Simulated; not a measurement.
**Effective masses and thermopower of LiF under load (space group I4/mmm)**

Consider the following.

```yaml
crystal:
  lattice:
    - [0.00000, 2.06827, 1.96124]
    - [2.06827, 0.00000, 1.96124]
    - [2.06827, 2.06827, 0.00000]
  atoms:
    - { symbol: Li, position: [0.00000, 0.00000, 0.00000] }
    - { symbol: F, position: [0.50000, 0.50000, 0.50000] }
```

These are PBE, rigid bands (plane waves, PAW, scalar-relativistic) values and carry that method's errors. Condition of this run: biaxial stress in (001) of -3.6 GPa (compression positive) (the target of the relaxation). How the cell was made: cell and atoms relaxed with PBEsol, then loaded as said.

| Quantity | Result |
|---|---|
| band gap | 8.80 eV |
| electron conductivity mass (300 K, dilute) | 0.87 (x), 0.87 (y), 0.90 (z) mₑ |
| hole conductivity mass (300 K, dilute) | 3.8 (x), 3.8 (y), 4.0 (z) mₑ |
| effective density of states N_c (300 K) | 2.0e19 cm⁻³ |
| effective density of states N_v (300 K) | 8.3e20 cm⁻³ |
| density-of-states mass, electrons | 0.87 mₑ |
| density-of-states mass, holes | 10.3 mₑ |
| Seebeck coefficient, n-type 1e19 cm⁻³, 300 K | -280 μV/K |
| best n-type power factor at 300 K for τ = 10 fs (best axis; densities from 1e16 to 1e21 cm⁻³ tried, whether or not they can be reached) | 3.9 μW/(cm·K²) at 1e20 cm⁻³ |
| Seebeck coefficient, p-type 1e19 cm⁻³, 300 K | 618 μV/K |

Rigid bands; masses and Seebeck coefficients take one relaxation time τ for all states and one kind of carrier; polarons and phonon drag are left out. Spin-orbit coupling is left out. Geometry: cell and atoms relaxed with PBEsol.
